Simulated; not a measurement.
For tetragonal ZrO2 (model structure) (like a known high-temperature phase), r²SCAN (plane waves, PAW) gives:

* **lattice parameter a**: 3.601 Å
* **c axis length**: 5.228 Å

### Question
What does HSE06 (PAW) give for the same quantities?

### Answer

- lattice constant a: 3.588 Å (decreases by 0.4 %)
- lattice parameter c: 5.201 Å (falls by 0.5 %)

Changes are worked out from the printed values.

Unless a cell is named, each level is at its own relaxed cell (r²SCAN 11.30, HSE06 11.16 Å³/atom).

The program's density-functional and Hartree–Fock values are scalar-relativistic unless marked +SOC, with PAW data made under PBE.

A model structure was made by putting elements into a prototype or built by hand; here it ended with the formula and space group of a phase in our tables.
